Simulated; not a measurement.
The reference is a 12-atom supercell of RuO2 in the rutile structure (space group P4_2/mnm, No. 136; a = 4.480 Å, c = 3.107 Å) at its relaxed geometry.

All numbers come from r2SCAN, no SOC.

Before the change:

* **Mean distance from the defect site to its nearest host atoms**: 1.93 Å
* **Pressure**: 0.0 GPa

One thing is altered: one Ru atom is replaced by Ga, atoms relaxed at fixed cell, starting from a slightly rattled geometry.

Tabulated Pauling electronegativity and covalent radius: Ru 2.20, 1.46 Å; Ga 1.81, 1.22 Å.

Question: Estimate the effect on the mean distance from the defect site to its nearest host atoms, pressure and largest displacement of a host atom from its site in the perfect cell.

Answer: The mean distance from the defect site to its nearest host atoms rises by 0.024 Å (1.93 Å → 1.96 Å); the pressure goes from zero to -2.6 GPa; the largest displacement of a host atom from its site in the perfect cell is 0.02 Å.

In so small a cell the defect repeats every few ångströms: this is an ordered compound, not a dilute defect. Starting moments died away, wholly or in part, for the base; another magnetic solution may exist. No Hubbard U is applied, and correlation can decide whether such a compound is a metal. The final runs are not spin-polarised. The defect cell is not spin-polarised.
